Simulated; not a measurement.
```xyz
24
Lattice="4.1902 0.0000 0.0000 0.0000 4.1902 0.0000 0.0000 0.0000 33.8238" Properties=species:S:1:pos:R:3 pbc="T T T"
Mg     0.0000     0.0000     0.1063
S      2.0951     0.0000     1.4453
Mg     2.0951     2.0951     2.7835
S      0.0000     2.0951     4.1211
Mg     0.0000     0.0000     5.4585
S      2.0951     0.0000     6.7960
Mg     2.0951     2.0951     8.1335
S      0.0000     2.0951     9.4709
Mg     0.0000     0.0000    10.8085
S      2.0951     0.0000    12.1467
Mg     2.0951     2.0951    13.4858
S      0.0000     2.0951    14.8145
Cd     0.0000     0.0000    16.2993
S      2.0951     0.0000    17.7808
Cd     2.0951     2.0951    19.2620
S      0.0000     2.0951    20.7437
Cd     0.0000     0.0000    22.2258
S      2.0951     0.0000    23.7079
Cd     2.0951     2.0951    25.1899
S      0.0000     2.0951    26.6721
Cd     0.0000     0.0000    28.1537
S      2.0951     0.0000    29.6349
Cd     2.0951     2.0951    31.1165
S      0.0000     2.0951    32.6012
```

Methods: PBE (plane waves to 420 eV, PAW); r2SCAN (plane waves to 500 eV, PAW); HSE06 (plane waves to 420 eV, PAW). Geometries and values that name no level are of the first. Scalar-relativistic, without spin–orbit coupling; PBE gaps are too small against experiment. Its k-point mesh 6×6×1, Fermi–Dirac width 0.01 eV. HSE06 ran on meshes of its own (5×5×4); its edges and gaps are taken over the mesh and over extra points off it, mostly where PBE has its edges.

This cell holds two materials in layers. Name them, and give its gap and band alignment.

A (001) superlattice of 6 double layers of MgS and 6 of CdS (both in the zinc blende type), in-plane lattice that of CdS; the cell holds Mg6S12Cd6 (MgS and CdS held in this type, which need not be the stable form). Offsets are the edge of CdS less that of MgS.
* **strain of bulk MgS held on this lattice, in plane and along the normal**: +4.00 %, then -6.08 %
* **PBE gap of the superlattice over the mesh and listed points off it**: 1.45 eV
* **r2SCAN gap of the superlattice over the mesh and listed points off it**: 1.88 eV
* **valence offset, CdS less MgS (PBE)**: +0.57 eV
* **valence offset, CdS less MgS (HSE06 edges on the PBE line-up)**: +0.66 eV
